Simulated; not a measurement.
Si (diamond structure), cut as [110] fin, 2.05 nm by 6.19 nm, 4 periods a cell, H-ended. Cell contents Si1040H184; atoms relaxed. Basis: localised support functions (accuracy medium) on a full density matrix. k-points: zone centre alone; occupations: fixed; spin polarisation not allowed. Spin-orbit coupling is left out.

 The period along the axis is held at the bulk value.

Task: Estimate the electronic structure (gap or metallic character, levels against vacuum) that PBE, support functions at accuracy medium on the grid of 420 eV returns for this input.

Result: 
| Quantity | Result |
|---|---|
| electronic character | not metallic |
| gap at the zone centre of the supercell (an upper bound where the edges lie off it) | 0.89 eV |
| depth of the highest filled level under the vacuum level | 4.83 eV |
| depth of the lowest empty level under the vacuum level | 3.94 eV |
| weight of the highest filled level on the ending and the atoms that carry it | 0.06 |
| weight of the lowest empty level on the ending and the atoms that carry it | 0.06 |
| change of bonding against the cut | none |
| number of neighbours within 2.832 Å (ending not counted) | 3 for 184 atoms, 4 for 856 atoms |
| mean Si-Si distance (least to greatest) | 2.368 Å (2.343 to 2.415) |
